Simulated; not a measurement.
In a bare Ru wire along [0001], 10 atoms a period, spin-degenerate bands cross the Fermi level 6 times between Γ and the zone edge.

Level of theory: PBE (plane waves to 420 eV, PAW). Mesh 1×1×14. No spin polarisation, so a magnetic state wasn't tested. It repeats along c; a and b span vacuum. An idealised model, cut from the bulk lattice. Only distortions within the start's symmetry and period were free.

Question: What are the conductance and the two-terminal resistance of a perfect, endless piece?

Answer: Each crossing on the half of the zone with k > 0 has a partner at −k, so it gives one mode in each direction. Counting spin there are 12 modes, each carrying e²/h = 38.74 μS. G = 12 × 38.74 = 464.9 μS and R = 1/G = 2.15 kΩ, whatever the length. Scattering by phonons, roughness and contacts can only raise R.
